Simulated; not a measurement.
One structure in several materials: (110) film, 5 layers, bare

Level of theory: PBE (plane waves to 420 eV, PAW).

Model cells with vacuum, each cut from its own PBE crystal and relaxed in the symmetry of the start; in-plane lattice held, smallest surface cell. Spin was allowed only where a name says so.

Spin-orbit coupling is left out.

| material | work function (eV) |
|---|---|
| Rh (fcc) | 4.55 |
| Al (fcc) | 3.99 |
| Pt (fcc) | ? |
| Au (fcc) | 4.97 |
| Pd (fcc) | 4.76 |
| Cu (fcc) | 4.39 |
| Ir (fcc) | 4.74 |
| Ca (fcc) | ? |
| Pb (fcc) | 3.62 |

Q: What belongs in the gaps?

A: 
- Pt (fcc), work function (eV): 5.08
- Ca (fcc), work function (eV): 2.83
